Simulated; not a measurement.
Starting geometry of a relaxation of a model of amorphous Zr39O78H4 on silicon (001), as a relaxation without the moments of this run left it. It is a model cell: composition and starting density were chosen by hand.

```yaml
crystal:
  lattice:
    - [10.94000, 0.00000, 0.00000]
    - [0.00000, 10.94000, 0.00000]
    - [0.00000, 0.00000, 23.09883]
  atoms:
    - { symbol: Si, position: [0.00472, 0.23134, 0.02565] }
    - { symbol: Si, position: [0.27381, 0.93810, 0.01413] }
    - { symbol: Si, position: [0.98818, 0.69936, 0.00931] }
    - { symbol: Si, position: [0.27385, 0.51120, 0.00133] }
    - { symbol: Si, position: [0.53891, 0.20375, 0.00751] }
    - { symbol: Si, position: [0.69374, 0.05774, 0.02272] }
    - { symbol: Si, position: [0.43693, 0.78449, 0.00547] }
    - { symbol: Si, position: [0.73833, 0.50757, 0.04202] }
    - { symbol: Si, position: [0.10994, 0.40078, 0.06672] }
    - { symbol: Si, position: [0.36001, 0.12107, 0.05786] }
    - { symbol: Si, position: [0.10580, 0.85033, 0.06464] }
    - { symbol: Si, position: [0.36552, 0.63263, 0.07158] }
    - { symbol: Si, position: [0.60491, 0.35926, 0.07363] }
    - { symbol: Si, position: [0.85139, 0.13425, 0.07982] }
    - { symbol: Si, position: [0.59941, 0.87924, 0.05995] }
    - { symbol: Si, position: [0.86644, 0.64031, 0.08780] }
    - { symbol: Si, position: [0.98544, 0.99096, 0.12378] }
    - { symbol: Si, position: [0.23773, 0.25714, 0.11917] }
    - { symbol: Si, position: [0.98715, 0.49709, 0.13787] }
    - { symbol: Si, position: [0.22964, 0.73908, 0.13018] }
    - { symbol: Si, position: [0.48127, 0.00121, 0.12456] }
    - { symbol: Si, position: [0.72841, 0.25339, 0.13863] }
    - { symbol: Si, position: [0.48159, 0.49695, 0.12971] }
    - { symbol: Si, position: [0.71725, 0.76118, 0.12849] }
    - { symbol: Si, position: [0.11382, 0.12659, 0.17851] }
    - { symbol: Si, position: [0.35202, 0.37233, 0.18920] }
    - { symbol: Si, position: [0.11631, 0.61940, 0.19364] }
    - { symbol: Si, position: [0.35747, 0.87152, 0.18522] }
    - { symbol: Si, position: [0.59992, 0.12127, 0.19029] }
    - { symbol: Si, position: [0.85828, 0.37248, 0.19321] }
    - { symbol: Si, position: [0.60650, 0.62404, 0.18755] }
    - { symbol: Si, position: [0.84968, 0.87796, 0.18442] }
    - { symbol: Si, position: [0.98174, 0.23342, 0.24334] }
    - { symbol: Si, position: [0.23651, 0.00582, 0.24162] }
    - { symbol: Si, position: [0.98745, 0.75859, 0.23975] }
    - { symbol: Si, position: [0.23009, 0.48993, 0.25514] }
    - { symbol: Si, position: [0.47621, 0.24811, 0.25018] }
    - { symbol: Si, position: [0.72563, 0.99350, 0.24698] }
    - { symbol: Si, position: [0.47915, 0.74208, 0.24747] }
    - { symbol: Si, position: [0.73372, 0.50177, 0.24714] }
    - { symbol: Si, position: [0.08856, 0.36128, 0.30792] }
    - { symbol: Si, position: [0.35498, 0.11856, 0.31139] }
    - { symbol: Si, position: [0.10475, 0.88730, 0.29925] }
    - { symbol: Si, position: [0.35912, 0.62150, 0.31129] }
    - { symbol: Si, position: [0.62338, 0.36006, 0.30449] }
    - { symbol: Si, position: [0.87144, 0.09494, 0.30296] }
    - { symbol: Si, position: [0.59790, 0.87286, 0.30804] }
    - { symbol: Si, position: [0.87026, 0.63098, 0.29706] }
    - { symbol: Si, position: [0.99429, 0.98950, 0.37445] }
    - { symbol: Si, position: [0.19584, 0.21793, 0.36339] }
    - { symbol: Si, position: [0.95924, 0.49785, 0.36391] }
    - { symbol: Si, position: [0.23730, 0.77024, 0.35469] }
    - { symbol: Si, position: [0.46931, 0.98064, 0.37469] }
    - { symbol: Si, position: [0.72334, 0.19846, 0.35269] }
    - { symbol: Si, position: [0.46288, 0.51953, 0.38870] }
    - { symbol: Si, position: [0.74599, 0.75028, 0.35305] }
    - { symbol: Zr, position: [0.16434, 0.87266, 0.75321] }
    - { symbol: Zr, position: [0.19072, 0.59586, 0.68652] }
    - { symbol: Zr, position: [0.64598, 0.10241, 0.47240] }
    - { symbol: Zr, position: [0.73153, 0.51744, 0.71388] }
    - { symbol: Zr, position: [0.58265, 0.36001, 0.84279] }
    - { symbol: Zr, position: [0.10597, 0.12071, 0.48295] }
    - { symbol: Zr, position: [0.64864, 0.80473, 0.81123] }
    - { symbol: Zr, position: [0.64567, 0.01929, 0.67915] }
    - { symbol: Zr, position: [0.95598, 0.32819, 0.70753] }
    - { symbol: Zr, position: [0.05127, 0.46537, 0.95772] }
    - { symbol: Zr, position: [0.35279, 0.32321, 0.49069] }
    - { symbol: Zr, position: [0.95710, 0.04594, 0.63344] }
    - { symbol: Zr, position: [0.13968, 0.35316, 0.59231] }
    - { symbol: Zr, position: [0.84520, 0.34026, 0.48158] }
    - { symbol: Zr, position: [0.01023, 0.60690, 0.80702] }
    - { symbol: Zr, position: [0.12303, 0.13645, 0.91964] }
    - { symbol: Zr, position: [0.21426, 0.32825, 0.81061] }
    - { symbol: Zr, position: [0.42405, 0.45546, 0.63403] }
    - { symbol: Zr, position: [0.86094, 0.80151, 0.71224] }
    - { symbol: Zr, position: [0.40889, 0.03259, 0.53488] }
    - { symbol: Zr, position: [0.93996, 0.88451, 0.47850] }
    - { symbol: Zr, position: [0.23855, 0.83939, 0.46385] }
    - { symbol: Zr, position: [0.44914, 0.64366, 0.52507] }
    - { symbol: Zr, position: [0.25413, 0.77372, 0.90355] }
    - { symbol: Zr, position: [0.52211, 0.58065, 0.92768] }
    - { symbol: Zr, position: [0.63115, 0.06549, 0.89033] }
    - { symbol: Zr, position: [0.38051, 0.04445, 0.80717] }
    - { symbol: Zr, position: [0.13158, 0.57852, 0.48168] }
    - { symbol: Zr, position: [0.37481, 0.82199, 0.63521] }
    - { symbol: Zr, position: [0.87404, 0.57319, 0.58329] }
    - { symbol: Zr, position: [0.42651, 0.57499, 0.79444] }
    - { symbol: Zr, position: [0.92478, 0.87517, 0.87967] }
    - { symbol: Zr, position: [0.37982, 0.28044, 0.91763] }
    - { symbol: Zr, position: [0.69950, 0.28009, 0.61996] }
    - { symbol: Zr, position: [0.36829, 0.14930, 0.68228] }
    - { symbol: Zr, position: [0.68977, 0.87588, 0.56512] }
    - { symbol: Zr, position: [0.72503, 0.63473, 0.46342] }
    - { symbol: Zr, position: [0.76664, 0.28580, 0.95110] }
    - { symbol: Zr, position: [0.80403, 0.60141, 0.93130] }
    - { symbol: O, position: [0.72908, 0.24364, 0.53523] }
    - { symbol: O, position: [0.85046, 0.48237, 0.41721] }
    - { symbol: O, position: [0.04899, 0.70879, 0.72769] }
    - { symbol: O, position: [0.16686, 0.33032, 0.90043] }
    - { symbol: O, position: [0.94328, 0.52854, 0.88098] }
    - { symbol: O, position: [0.49245, 0.17962, 0.85515] }
    - { symbol: O, position: [0.27071, 0.89024, 0.82647] }
    - { symbol: O, position: [0.28762, 0.76896, 0.71149] }
    - { symbol: O, position: [0.23663, 0.21773, 0.54306] }
    - { symbol: O, position: [0.38374, 0.39576, 0.83630] }
    - { symbol: O, position: [0.68414, 0.44587, 0.90778] }
    - { symbol: O, position: [0.00626, 0.28467, 0.50760] }
    - { symbol: O, position: [0.34614, 0.01151, 0.61866] }
    - { symbol: O, position: [0.84188, 0.41261, 0.63280] }
    - { symbol: O, position: [0.72744, 0.92069, 0.74411] }
    - { symbol: O, position: [0.22725, 0.95336, 0.94308] }
    - { symbol: O, position: [0.56840, 0.42776, 0.36372] }
    - { symbol: O, position: [0.08171, 0.44649, 0.67091] }
    - { symbol: O, position: [0.75383, 0.93340, 0.86473] }
    - { symbol: O, position: [0.61149, 0.72920, 0.52133] }
    - { symbol: O, position: [0.81082, 0.91308, 0.63386] }
    - { symbol: O, position: [0.38556, 0.65895, 0.87373] }
    - { symbol: O, position: [0.00839, 0.94308, 0.70292] }
    - { symbol: O, position: [0.48564, 0.19563, 0.50286] }
    - { symbol: O, position: [0.07524, 0.54273, 0.40458] }
    - { symbol: O, position: [0.72560, 0.68413, 0.74940] }
    - { symbol: O, position: [0.61442, 0.10624, 0.38070] }
    - { symbol: O, position: [0.77527, 0.23212, 0.42119] }
    - { symbol: O, position: [0.17147, 0.52350, 0.78805] }
    - { symbol: O, position: [0.66274, 0.60027, 0.99480] }
    - { symbol: O, position: [0.26287, 0.01991, 0.48153] }
    - { symbol: O, position: [0.82482, 0.65847, 0.65501] }
    - { symbol: O, position: [0.29745, 0.65363, 0.47835] }
    - { symbol: O, position: [0.44475, 0.45515, 0.54371] }
    - { symbol: O, position: [0.58969, 0.47445, 0.77116] }
    - { symbol: O, position: [0.56057, 0.87444, 0.63690] }
    - { symbol: O, position: [0.05369, 0.27527, 0.77250] }
    - { symbol: O, position: [0.81076, 0.77574, 0.41927] }
    - { symbol: O, position: [0.03794, 0.51823, 0.55565] }
    - { symbol: O, position: [0.18866, 0.73755, 0.61818] }
    - { symbol: O, position: [0.76364, 0.49368, 0.52164] }
    - { symbol: O, position: [0.54754, 0.19106, 0.64996] }
    - { symbol: O, position: [0.67125, 0.68853, 0.88245] }
    - { symbol: O, position: [0.34597, 0.87289, 0.38616] }
    - { symbol: O, position: [0.26062, 0.15146, 0.85779] }
    - { symbol: O, position: [0.08452, 0.11924, 0.38749] }
    - { symbol: O, position: [0.25461, 0.01758, 0.72933] }
    - { symbol: O, position: [0.01857, 0.02560, 0.87291] }
    - { symbol: O, position: [0.20101, 0.59565, 0.94896] }
    - { symbol: O, position: [0.76362, 0.07812, 0.95677] }
    - { symbol: O, position: [0.60958, 0.44290, 0.64949] }
    - { symbol: O, position: [0.36252, 0.43681, 0.42246] }
    - { symbol: O, position: [0.39552, 0.45073, 0.96384] }
    - { symbol: O, position: [0.49998, 0.73178, 0.77585] }
    - { symbol: O, position: [0.37648, 0.83501, 0.54097] }
    - { symbol: O, position: [0.89706, 0.77614, 0.95417] }
    - { symbol: O, position: [0.96268, 0.26448, 0.95288] }
    - { symbol: O, position: [0.76573, 0.97188, 0.49745] }
    - { symbol: O, position: [0.89552, 0.77871, 0.80529] }
    - { symbol: O, position: [0.31212, 0.30878, 0.63876] }
    - { symbol: O, position: [0.35458, 0.52254, 0.71053] }
    - { symbol: O, position: [0.43549, 0.64883, 0.61419] }
    - { symbol: O, position: [0.10313, 0.12376, 0.00647] }
    - { symbol: O, position: [0.80392, 0.14945, 0.66220] }
    - { symbol: O, position: [0.52233, 0.94342, 0.84370] }
    - { symbol: O, position: [0.90058, 0.49367, 0.75306] }
    - { symbol: O, position: [0.49379, 0.04673, 0.73324] }
    - { symbol: O, position: [0.00616, 0.01297, 0.54984] }
    - { symbol: O, position: [0.03892, 0.21483, 0.64052] }
    - { symbol: O, position: [0.07792, 0.75487, 0.49714] }
    - { symbol: O, position: [0.72185, 0.22761, 0.86946] }
    - { symbol: O, position: [0.32897, 0.22935, 0.75708] }
    - { symbol: O, position: [0.83951, 0.72516, 0.53077] }
    - { symbol: O, position: [0.84413, 0.44724, 0.99139] }
    - { symbol: O, position: [0.09095, 0.74855, 0.86198] }
    - { symbol: O, position: [0.22989, 0.24757, 0.43227] }
    - { symbol: O, position: [0.50013, 0.98274, 0.44736] }
    - { symbol: O, position: [0.53856, 0.59009, 0.44365] }
    - { symbol: H, position: [0.67152, 0.64117, 0.37633] }
    - { symbol: H, position: [0.76460, 0.32918, 0.72446] }
    - { symbol: H, position: [0.22108, 0.43750, 0.52117] }
    - { symbol: H, position: [0.15025, 0.73477, 0.58012] }
```

All values below come from PBE, scalar-relativistic without spin-orbit coupling (plane waves to 420 eV, PAW). Sampling: the zone centre alone; Fermi-Dirac width 0.01 eV; collinear spin, started from moments on atoms (at the end a net moment of 2.0 μB). One k-point is coarse where levels lie close to the Fermi energy, as here: forces can move by some tenths of an eV/Å on a denser mesh. The cell may change along c alone.

Cut-offs for bonds: Si-Si 2.60 Å, Si-Zr 2.93 Å, Si-O 1.98 Å, Si-H 1.70 Å, Zr-Zr 3.41 Å, Zr-O 2.64 Å, Zr-H 2.27 Å, O-O 1.58 Å, O-H 1.16 Å, H-H 0.90 Å. Two cations that share two anions don't count as bonded, nor two that share one unless they lie closer than Si-Si 2.38 Å, Si-Zr 2.85 Å, Zr-Zr 3.32 Å.

**Question.** What does the relaxation do?

**Answer.** The energy falls by 0 meV/atom in 11 steps, and the largest force component goes from 0.21 to 0.023 eV/Å. Self-consistency was reached. The volume changes by -0.1 %, to 2762.8 Å³ (the energy change holds a step of up to some meV/atom where a fresh plane-wave basis is taken at the new cell). Stress components of up to 1.2 GPa stay. Mean coordination at one set of cut-offs (metal atoms count anions alone where O, N, F or Cl are present; crystal and film together): Si 3.98 to 4.00, Zr 5.46 to 5.46, O 3.05 to 3.05, H 2.00 to 2.00.

**Question.** Which 6 atoms move most, and how (Å, apart from the cell's own change and a common shift)?

**Answer.** 
| atom | dx | dy | dz |
|---|---|---|---|
| Si10 | 0.00 | 0.03 | -0.05 |
| Si49 | 0.01 | -0.01 | -0.04 |
| O159 | -0.03 | -0.02 | -0.03 |
| H175 | -0.01 | -0.01 | -0.04 |
| Zr90 | 0.00 | 0.03 | 0.02 |
| O153 | 0.02 | 0.02 | 0.02 |
